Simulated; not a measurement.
## N on the 1x1 (111) surface of fcc Al, one in a 1x1 cell, started at the site 'hollow Al-Al-Al over Al at depth 2.3 Å'

Computed with PBE (plane waves to 420 eV, PAW).

Set-up: 5 atoms, 7.0 Å thick at the start under the adsorbate (thin: gaps and levels are the slab's own); mesh 12x12x1; 0.1 eV smearing; dipole correction on; 2 atoms held, the rest relaxed; start symmetry kept, larger cells not searched; spin-polarised, no spin-orbit, no U, no dispersion correction. The starting moment vanished. At the end it is bonded to 3 Al. In PBE it is, or lies within 0.03 eV of, the lowest of the starts that converged.

```json
{
 "adsorption energy against ½ N2(g)": "-0.89 eV",
 "work_function_of_the_top_face": "5.26 eV",
 "change_of_the_work_function": "1.23 eV",
 "change_of_the_step_from_the_bottom_to_the_top_vacuum_level_against_the_clean_slab": "1.25 eV",
 "energy_released_by_relaxation": "1.64 eV",
 "height of the binding atom over the mean of the host atoms within 0.3 Å of the top one": "0.317 Å",
 "magnetic_moment_of_the_cell": "0.00 μB",
 "largest_move_of_a_host_atom": "0.28 Å",
 "cost": "about 90 core-seconds (a rough figure)"
}
```

A negative adsorption energy means that the adsorbate is more stable on the surface than in its reference.
